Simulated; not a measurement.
Start from InP in the zinc blende structure (space group F-43m, No. 216; a = 5.9595 Å).

(Cell as relaxed with PBE.)

Levels (PAW): PBE (420 eV, no spin-orbit coupling); r2SCAN (500 eV, no spin-orbit coupling).

Each level relaxes its own structure.

```
base                      PBE    r2SCAN
-------------------  --------  --------
volume per atom      26.46 Å³  25.76 Å³
lattice parameter a   5.960 Å   5.907 Å
band gap              0.44 eV   1.03 eV
```

Modification: a fraction x = 0.667 of the P sites is given to As, ordered in a cell of 6 atoms (starting symmetry P3m1) and fully relaxed.

```json
[
 {"quantity": "shortest interatomic distance", "PBE": "2.586 Å", "r2SCAN": "2.562 Å"},
 {"quantity": "band gap", "PBE": "zero", "r2SCAN": "0.33 eV"}
]
```

PBE's shortest interatomic distance lies 0.024 Å above r2SCAN's (0.9 %); they disagree on the band gap. Neither level is exact; r2SCAN is the comparison here, not a measurement.

These are small ordered cells, not random alloys; other orderings at the same x differ. No phonon test of stability was made. All final runs are without spin polarisation. A zero or small gap of In3As2P and InAs can be the functional's error rather than a property of the material.
